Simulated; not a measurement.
Defect: Te vacancy in rhombohedral GeTe, neutral cell. The step: a nearby Te atom hops onto the vacant site (strongly reconstructed ends); the atom moves 4.39 Å along (-0.68, -0.34, -0.33) of the unit cell; at the start one Ge stands off the lattice site; at the end one Ge stands off the lattice site; the moving atom starts with neighbours Ge at 2.85, Ge at 2.88, Ge at 2.91, Ge at 3.12, Ge at 3.18, Ge at 3.21 Å and ends with Ge at 2.83, Ge at 2.85, Ge at 2.89, Ge at 3.21, Ge at 3.23, Ge at 3.35 Å. DFT values are from the program (plane-wave PAW, 420 eV unless said) in a cell of 54 host sites, spin-restricted, static, with no finite-size correction. The charge state is imposed; whether it is stable for some Fermi level was not computed. Forms of the defect that were not tried may lie lower. For the PBE band: the saddle point's order was not checked.

```csv
Level,Forward barrier (eV),Cost of the band or of the saddle's single point
"PBE, one k-point at (0.125, 0.250, 0.250), band relaxed",1.54,roughly 2.8 core-hours
"PBE, a 2×2×2 k-point mesh shifted by half a step along c, same geometries",1.69,roughly 10 core-minutes
"r2SCAN at 500 eV, one k-point at (0.125, 0.250, 0.250), same geometries",(withheld),very roughly 6 core-minutes
```

**Question.** Some entries are withheld; supply them.

**Answer.** 
- r2SCAN at 500 eV, one k-point at (0.125, 0.250, 0.250), same geometries, Forward barrier (eV): 1.67

The program is a code for electronic structure.
